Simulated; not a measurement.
A run: HfSi2 with a change (Si → Ru); PBEsol (PAW; 420 eV plane waves; scalar-relativistic without spin-orbit coupling), earlier PAW set.

Input:

Input:
```yaml
crystal:
  lattice:
    - [1.8577244767, -6.1765233775, 0]
    - [1.8577244767, 6.1765233775, 0]
    - [0, 0, 4.0692891922]
  atoms:
    - { symbol: Ru, position: [0.9085190191, 0.0914809809, 0.25] }
    - { symbol: Ru, position: [0.0914809809, 0.9085190191, 0.75] }
    - { symbol: Ru, position: [0.2529477706, 0.7470522294, 0.25] }
    - { symbol: Ru, position: [0.7470522294, 0.2529477706, 0.75] }
    - { symbol: Hf, position: [0.5923830432, 0.4076169568, 0.25] }
    - { symbol: Hf, position: [0.4076169568, 0.5923830432, 0.75] }
basis: { ecutwfc: 420, ecutrho_ratio: 4, xc_grid: 2, fft_grid_basis: typed }
kpoints: { mp_grid: { grid: [13, 13, 12] } }
hamiltonian:
  xc: pbesol
  dispersion: none
  pseudopotentials: { paw: { folder: ./paw }, kind: paw }
scf: { occupations: { method: fermi_dirac, width: 0.05 }, convergence: { dr2_threshold: 0.0000000006 } }
output: { forces: true, stress: true }
checkpoint: { write: state.ck, write_every: 1000 }
```

Output (explanatory and most iteration lines left out):

```
Pseudopotential: Ru, paw, valence charge 16
Pseudopotential: Hf, paw, valence charge 26
Crystal: 6 atoms, lattice volume = 93.384 Å³
Basis set: ecut = 420 eV, 1835 PW (Γ), exchange–correlation on 90×90×60 points (8 copies of the dense FFT grid, shifted against one another)
Bands: 70, of which v1, the nominal top of the filled ones, is band 58 counted from 1 (57 counted from 0)
Symmetry: 8 space group operations
Space group: Cmcm (ITA 63), of the structure as read, at distance tolerance 4.5e-5 Å
k-points: 343 of 2028
Functional: x = pbesol(κ = 0.804, μ = 0.12345679012345678), c = pbesol(β = 0.046)
SCF iter   1: F=—  HF=-54494.652085 eV  |F-HF|=—  |Δ(HF+E_count)|=         —  Δρ=3.33e-1  dr2=2.70e2  ethr=3.10e-3  ⟨swp⟩=5.2  Hψ=73266  notcnv=0  defer=3
SCF iter   2: F=—  HF=-54472.294758 eV  |F-HF|=—  |Δ(HF+E_count)|=    2.24e1  Δρ=1.60e-1  dr2=6.89e1  ethr=3.10e-3  ⟨swp⟩=3.0  Hψ=53338  notcnv=0  defer=892
SCF 1 converged in 13 iterations: F = -54465.068740 eV  dr2 = 1.09e-10
SCF converged after 13 iterations
Free energy (F): -54465.068740 eV
Internal energy: -54465.009815 eV  (E = F + TS)
E sigma→0 (E₀):  -54465.039278 eV
Entropy (-TS):   -0.058926 eV (-9.821 meV/atom)
Fermi energy:    21.781746 eV
--- Forces (eV/Å), atoms counted from 1 ---
  atom   1  Ru     0.00000000    -0.00008004     0.00000000
  atom   2  Ru    -0.00000000     0.00008004     0.00000000
  atom   3  Ru    -0.00000000     0.00021783     0.00000000
  atom   4  Ru     0.00000000    -0.00021783     0.00000000
  atom   5  Hf     0.00000000     0.00027941     0.00000000
  atom   6  Hf    -0.00000000    -0.00027941     0.00000000
--- Stress (GPa, compression-positive) ---
        0.000976      -0.000000       0.000000
       -0.000000       0.000644       0.000000
        0.000000       0.000000      -0.003696
  P = ⅓ Tr σ = -0.0007 GPa (-0.007 kbar)
```

Stability against distortions was not tested. The final runs are not spin-polarised. The cell was made from HfSi2 by this change: Si → Ru; the result is a hypothetical phase, not in the database extracts checked. HfRu2 changed shape or symmetry markedly on relaxing and may have left the parent's structure type.
